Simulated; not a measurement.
SnSe2 on PtSe2 (PtSe2 octahedral (1T); SnSe2 octahedral (1T); facing atoms over hollows or bridges; layers strained to one cell), space group P3m1.

The geometry comes from a PBE+D3(BJ) relaxation.

```
CELL_PARAMETERS angstrom
      3.70673     0.00000     0.00000
     -1.85337     3.21013     0.00000
      0.00000     0.00000    26.90000
ATOMIC_POSITIONS crystal
  Se 0.66667 0.33333 0.34070
  Pt 0.00000 0.00000 0.39014
  Se 0.33333 0.66667 0.43889
  Se 0.66667 0.33333 0.53869
  Sn 0.00000 0.00000 0.59972
  Se 0.33333 0.66667 0.66064
```

Level of theory: PBE+D3(BJ) with spin-orbit coupling (plane waves to 420 eV, PAW).  Its k-point mesh 9×9×1, Fermi–Dirac width 0.01 eV. A dipole correction is on.

Question: List the levels next to the gap at Γ, from the top of the valence band (the table ends after a fixed count of bands, which can cut a degenerate set).

Answer: 
```tsv
band	E − E_v (eV)
v8	-0.698
v7	-0.698
v6	-0.495
v5	-0.495
v4	-0.462
v3	-0.462
v2	-0.221
v1	-0.221
c1	1.604
c2	1.604
c3	2.488
c4	2.488
c5	2.529
c6	2.529
c7	2.800
c8	2.800
```
